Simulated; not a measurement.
Cell and atoms of liquid or glassy (it is in mid-quench) Ga$_{28}$O$_{42}$: The frame is taken from the quench, at a set temperature of 1740 K (mean kinetic temperature of the ramp that ends there 1774 K), run with the CHGNet potential and a short-range wall. O atoms were pushed apart under 1.9 Å during the dynamics, to hinder bonds among them. The volume is set by the preparation, not predicted. It is a model cell: composition and starting density were chosen by hand, and all elements were melted together. The stretch lasted under a few ps.

```
Ga2O3
1.0
    9.85124     0.00000     0.00000
    0.00000     9.85124     0.00000
    0.00000     0.00000     9.85124
Ga O
28 42
Cartesian
  2.93059   3.68108   6.47040
  7.29459   8.59460   3.46739
  5.92296   3.40791   6.37287
  8.91796   1.76738   9.05212
  5.59044   8.22790   6.32302
  7.40253   2.61021   2.79043
  7.97120   0.88209   5.68016
  0.52615   8.74499   4.84349
  4.12668   7.77640   3.03661
  0.39816   6.30348   3.71768
  7.77590   5.05285   4.34339
  3.47063   2.16581   2.36511
  4.17017   1.57500   7.61031
  8.54774   9.27315   1.06991
  3.31791   4.64507   3.27546
  6.56468   3.31627   9.35345
  6.55871   9.68637   8.36884
  0.75028   2.51083   4.01842
  7.10122   5.88831   7.89395
  0.17743   4.57493   7.44394
  2.46532   6.98830   8.66708
  3.06112   6.90110   5.78500
  2.41803   3.14414   0.01493
  5.80025   0.36294   1.86659
  1.45443   0.03070   0.61041
  7.36597   6.03480   1.59136
  0.20890   8.90974   8.07409
  0.35811   4.46919   1.88281
  7.00528   4.69396   2.91877
  0.31090   9.52345   2.02249
  3.57468   3.62215   1.36496
  0.67071   8.17085   6.53959
  1.88032   8.40456   9.39494
  4.04982   9.31387   2.00253
  3.12423   1.33748   0.66364
  7.14193   7.64565   1.93704
  6.74382   5.43587   9.78014
  6.86101   9.22761   4.98203
  4.17749   6.06861   2.44625
  8.92773   7.89115   4.16359
  6.73823   7.73440   7.61772
  2.76425   2.50517   7.97142
  8.81833   5.88426   7.35892
  4.38808   7.87784   4.88220
  0.43608   0.62470   8.91794
  9.83638   0.77279   4.91201
  9.45998   2.77172   2.84008
  7.21157   2.36573   4.65063
  3.72612   7.42335   7.31930
  1.39703   4.66673   3.39605
  6.80266   5.02766   5.67949
  5.65196   2.03525   8.59222
  1.15960   3.60187   5.93829
  2.46286   1.64440   3.72411
  8.57005   3.23865   7.98827
  8.84141   8.54806   9.33877
  0.86867   4.07552   0.12553
  4.19391   2.42469   6.04055
  2.26096   7.49910   3.84534
  7.80929   2.64730   0.82780
  9.45117   5.01013   4.95244
  6.84151   9.78672   0.22473
  1.66525   5.52683   8.14337
  5.65002   4.50171   7.86726
  5.49043   1.90985   2.58770
  4.72691   9.57241   7.39419
  3.53512   5.17570   5.24668
  8.15863   0.43028   7.56892
  7.54110   0.48898   2.73827
  9.23803   6.05680   1.92208
```

These are PBE, scalar-relativistic without spin-orbit coupling (plane waves to 420 eV, PAW) values and carry that method's errors. Sampling: the zone centre alone; Fermi-Dirac width 0.1 eV; no spin polarisation.

Task: What static pressure (without the ions' kinetic part) does the frame have on this sampling and cutoff?

Result: 2.63 GPa

Task: List the forces that the calculation returns.

Result: 
```
atom     Fx     Fy     Fz
----  -----  -----  -----
Ga1   -1.91   1.51  -1.18
Ga2    2.41  -0.61  -0.72
Ga3    0.83   1.78  -1.93
Ga4   -1.16   1.82  -0.76
Ga5   -1.32   0.60  -1.74
Ga6   -0.02  -0.70  -0.65
Ga7    0.97   0.17  -1.64
Ga8    0.26   2.57  -0.65
Ga9   -1.35   0.36  -0.35
Ga10  -0.77   1.00   0.78
Ga11   3.76   0.26   2.13
Ga12   2.13  -3.69   0.14
Ga13   2.11  -4.47   1.16
Ga14  -0.33  -0.20   1.25
Ga15   0.40   2.98  -0.40
Ga16   1.42   3.77   0.69
Ga17  -1.12  -1.19  -1.59
Ga18   3.49  -2.23   5.29
Ga19  -0.56  -0.29   0.23
Ga20  -0.69  -0.83  -0.84
Ga21   1.44  -0.82  -1.74
Ga22  -0.52  -0.26  -2.61
Ga23   0.33  -1.55  -1.58
Ga24  -0.92  -2.00  -2.10
Ga25   2.00   0.39   0.96
Ga26   0.08  -5.11  -2.42
Ga27  -0.96  -1.64  -0.08
Ga28  -1.36  -1.95  -2.35
O29   -1.87  -1.52  -4.56
O30    0.18   0.32  -1.26
O31    0.32   3.32   1.04
O32    1.26  -0.40   0.00
O33   -0.84   1.51   0.63
O34    2.28  -0.84   0.87
O35   -3.26  -0.59  -0.82
O36   -1.27   5.01   1.21
O37    0.82  -0.73   0.99
O38   -1.78   1.10   4.59
O39    0.08  -0.52  -0.01
O40    1.14  -1.78  -0.67
O41   -0.41   0.17   0.12
O42   -2.83   2.43   3.16
O43    0.06   0.72   0.45
O44    2.22   0.49   0.80
O45    2.34   3.11   1.51
O46   -0.64  -0.14   0.61
O47   -3.08   2.13  -3.71
O48    0.09  -0.13   3.14
O49   -0.62  -1.09   1.86
O50    2.19  -0.36  -1.18
O51   -3.92  -0.50   4.12
O52    0.13  -2.26  -0.72
O53    0.25  -0.66   0.95
O54   -1.35   1.47   0.60
O55    0.09  -0.41   0.55
O56   -0.20  -2.21  -0.40
O57   -0.32  -0.96   1.34
O58    3.00   1.25  -2.52
O59   -4.03  -0.38   1.97
O60   -0.28  -0.18  -1.48
O61    0.09   2.04  -1.45
O62   -0.98   0.89   3.20
O63    0.82  -1.17  -1.10
O64    0.45  -0.66   0.00
O65   -1.69   2.73   0.21
O66    1.88   2.40   0.95
O67   -0.36  -1.92   0.13
O68   -0.85   1.03  -1.60
O69    0.43  -1.55  -1.68
O70    1.84  -0.84   0.89
```
(forces in eV/Å)
